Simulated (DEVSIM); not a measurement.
System: illuminated In0.49Ga0.51P p-on-n cell, one wavelength, at 300 K.

| layer (left to right) | material | thickness (μm) | Nd (cm⁻³) | Na (cm⁻³) | τn (s) | τp (s) | absorption coefficient (cm⁻¹) |
|---|---|---|---|---|---|---|---|
| 1 | In0.49Ga0.51P | 0.770 | - | 8.5e17 | 4.5e-11 | 5.6e-11 | 16000 |
| 2 | In0.49Ga0.51P | 3.40 | 4.1e15 | - | 6.1e-10 | 6.1e-10 | 16000 |

Left contact: ohmic, minority electron recombination velocity 100 cm/s. Right contact: ohmic, minority hole recombination velocity 2000 cm/s. Voltage is applied to the left contact. Recombination: SRH at mid-gap, radiative, Auger. Light enters at the left, 5.6e17 photons cm⁻² s⁻¹, one pass, no reflection. Mobility is constant in doping.

The device is made up for the run: typed textbook-type constants, with dimensions and the other settings drawn at random. Values at 300 K.

| parameter | In0.49Ga0.51P |
|---|---|
| gap (eV) | 1.89 |
| affinity (eV) | 4 |
| permittivity | 11.8 |
| Nc (cm⁻³) | 9e17 |
| Nv (cm⁻³) | 1.3e19 |
| μn (cm²/Vs) | 1500 |
| μp (cm²/Vs) | 80 |
| B (cm³/s) | 1e-10 |
| Cn (cm⁶/s) | 3e-30 |
| Cp (cm⁶/s) | 3e-30 |

Model (solved in DEVSIM): 1D drift-diffusion, Boltzmann statistics, complete ionisation; no tunnelling, impact ionisation, image-force lowering or self-heating.

The thickness of layer 2 was swept, all else fixed.

```csv
thickness of layer 2 (μm),share of generated pairs collected at short circuit,largest power (mW/cm²),dark forward voltage at 100 A/cm² (V),short-circuit current (mA/cm²)
0.68,0.571,49.4,1.597,46.2
1.2,0.574,50.2,1.595,49.3
2,0.556,50.1,1.602,49.3
3.4,0.550,50.1,1.617,49.3
5.8,0.549,50.1,[?],49.3
10,0.549,50.1,1.684,49.3
17,0.549,50.1,1.754,49.3
```

Task: Some entries are withheld; supply them.

Result: 
- 5.8, dark forward voltage at 100 A/cm² (V): 1.641
